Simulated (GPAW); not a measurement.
Worked example: self-consistent single point of NaBr (I4mm, 2 atoms in the cell) in GPAW.

Computed with PBE, GPAW PAW datasets PBE (gpaw-data 1.0.1) (plane waves; GPAW 25.7.0).

The change in words: 1 x 1 x 1 supercell, one Na atom moved by 0.02 angstrom along z. Reference geometry:
```xyz
2
Lattice="0.0000 2.9701 2.9701 2.9701 0.0000 2.9701 2.9701 2.9701 0.0000" Properties=species:S:1:pos:R:3 pbc="T T T"
Na     0.0000     0.0000     0.0000
Br     2.9701     2.9701     2.9701
```

Reference input (self-consistent single point, DFT PBE, plane waves, GPAW PAW datasets PBE (gpaw-data 1.0.1)): mode = pw; ecut = 800 eV; xc = PBE; kpts = 5 5 5; mesh shift (steps) = 0 0 0; occupations.name = fermi-dirac; occupations.width = 0.02 eV; nbands = -8; convergence.forces = 0.001 eV/Å; convergence.bands = -6; symmetry.symmorphic = false; symmetry.tolerance = 0.0005. This run's input differs from it in these lines:

```diff
@@ -8,3 +8,3 @@
                     [2.970075, 2.970075, 0.000000]],
-              scaled_positions=[[0.000000, 0.000000, 0.000000],
+              scaled_positions=[[0.003367, 0.003367, -0.003367],
                                 [0.500000, 0.500000, 0.500000]],
```

The program printed (abridged):

```
     iter     time        total  log10-change:
                         energy   eigst   dens  force
iter:   1 --:--:--    -6.133189   +0.53
iter:   2 --:--:--    -6.125961   -0.31  -1.37
iter:   3 --:--:--    -6.096529   -1.93  -1.39
iter:   4 --:--:--    -6.103657   -3.29  -1.69
iter:   5 --:--:--    -6.106465   -3.48  -1.88
iter:   6 --:--:--    -6.106473c  -5.29  -3.04
iter:   7 --:--:--    -6.106491c  -5.94  -3.03
iter:   8 --:--:--    -6.106535c  -5.58  -3.23
iter:   9 --:--:--    -6.106534c  -7.44c -3.75
iter:  10 --:--:--    -6.106530c  -6.80  -3.78
iter:  11 --:--:--    -6.106530c  -7.25  -4.16c
iter:  12 --:--:--    -6.106530c  -7.94c -4.17c
iter:  13 --:--:--    -6.106530c  -8.26c -4.38c -2.94
iter:  14 --:--:--    -6.106530c  -8.82c -4.43c -3.07c
Converged after 14 iterations.

Energy contributions relative to reference atoms: (reference = -75320.858227)

Kinetic:         +9.873601
Potential:       -9.636188
External:        +0.000000
XC:              -6.311503
Entropy (-ST):   -0.000000
Local:           -0.032440
SIC:             +0.000000
--------------------------
Free energy:     -6.106530
Extrapolated:    -6.106530

Showing only first 2 kpts
 Kpt  Band  Eigenvalues  Occupancy
  0     5     -0.16026    2.00000
  0     6     -0.16026    2.00000
  0     7      4.05411    0.00000
  0     8      9.70413    0.00000

  1     5     -0.41932    2.00000
  1     6     -0.41921    2.00000
  1     7      5.58761    0.00000
  1     8      8.21226    0.00000

Fermi level: 1.54257

Gap: 4.214 eV
Transition (v -> c):
  (s=0, k=0, n=6, [0.00, 0.00, 0.00]) -> (s=0, k=0, n=7, [0.00, 0.00, 0.00])
No difference between direct/indirect transitions
Energy (eV): -6.10653

Forces in eV/Ang:
  0 Na    0.00000    0.00000   -0.02443
  1 Br    0.00000    0.00000    0.02259

Stress tensor:
    -0.006536     0.000000    -0.000000
     0.000000    -0.006536     0.000000
    -0.000000     0.000000    -0.006612
Stress (GPa, Voigt): [-1.0472 -1.0472 -1.0594  0.     -0.      0.    ]
```

The run converged in 14 iterations. GPAW prints stress with tension positive. Against the reference run the free energy hardly moves (within 1 meV/atom), the pressure hardly changes (1.06 to 1.05 GPa), the largest force goes from 0.000 to 0.024 eV/Å and the gap on the mesh stays at 4.214 eV.

The starting cell has typed, rounded lattice constants, without a prior relaxation at this level. Its lattice was rescaled by up to half a per cent. For this run, on top of that: 1 x 1 x 1 supercell, one Na atom moved by 0.02 angstrom along z.
